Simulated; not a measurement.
## bcc Mo (0 0 1) on zinc-blende InAs (0 0 1) (film strained to the substrate, faces as cut)

A periodic stack without vacuum, bcc Mo (0 0 1) on zinc-blende InAs (0 0 1) (film strained to the substrate, faces as cut): substrate slab As6In5, film Mo12, surface cells [[1, 0], [1, 1]] and [[-1, 1], [-1, -1]], film strained by -2.2 and -2.2 %, faces As/As and Mo/Mo as cut (like faces can put a slab off its formula).

The start was prepared with a machine-learned potential, and the result is one local minimum, with the in-plane cell held and forces under 0.04 eV/Å; the film can end far from its bulk form.

All values below come from PBE (plane waves to 420 eV, PAW). Spin–orbit coupling is left out; the runs are not spin-polarised; PBE gaps are too small against experiment. Its k-point mesh 7×7×1, Fermi–Dirac width 0.05 eV.

- interface area = 19.1 Å²
- period = 25.30 Å
- gaps between the outermost planes at the two interfaces = 1.35 and 1.34 Å
- As–Mo contacts across the interfaces within 1.22 times the sum of covalent radii = 10, mean 2.65 Å
- In–Mo contacts across the interfaces within 1.22 times the sum of covalent radii = 8, mean 3.21 Å

```yaml
crystal:
  lattice:
    - [4.37360, 0.00036, -0.05646]
    - [0.00025, 4.37367, 0.05360]
    - [0.34757, 1.83202, 25.32107]
  atoms:
    - { symbol: As, position: [0.88299, 0.33788, 0.13154] }
    - { symbol: As, position: [0.88015, 0.88720, 0.02616] }
    - { symbol: As, position: [0.88480, 0.22061, 0.37701] }
    - { symbol: As, position: [0.38574, 0.77904, 0.25476] }
    - { symbol: As, position: [0.88207, 0.59384, 0.60586] }
    - { symbol: As, position: [0.38379, 0.65289, 0.50036] }
    - { symbol: In, position: [0.88616, 0.80795, 0.19374] }
    - { symbol: In, position: [0.38185, 0.36849, 0.06442] }
    - { symbol: In, position: [0.88428, 0.69093, 0.43813] }
    - { symbol: In, position: [0.38514, 0.24928, 0.31591] }
    - { symbol: In, position: [0.38222, 0.11684, 0.56758] }
    - { symbol: Mo, position: [0.38109, 0.03623, 0.72018] }
    - { symbol: Mo, position: [0.88134, 0.53613, 0.72094] }
    - { symbol: Mo, position: [0.38175, 0.56399, 0.66129] }
    - { symbol: Mo, position: [0.88148, 0.06641, 0.65924] }
    - { symbol: Mo, position: [0.38046, 0.97468, 0.84617] }
    - { symbol: Mo, position: [0.88076, 0.47459, 0.84634] }
    - { symbol: Mo, position: [0.38110, 0.50400, 0.78596] }
    - { symbol: Mo, position: [0.88078, 0.00412, 0.78558] }
    - { symbol: Mo, position: [0.37999, 0.91262, 0.97313] }
    - { symbol: Mo, position: [0.87985, 0.41414, 0.97061] }
    - { symbol: Mo, position: [0.38053, 0.44256, 0.91195] }
    - { symbol: Mo, position: [0.88039, 0.94303, 0.91088] }
```
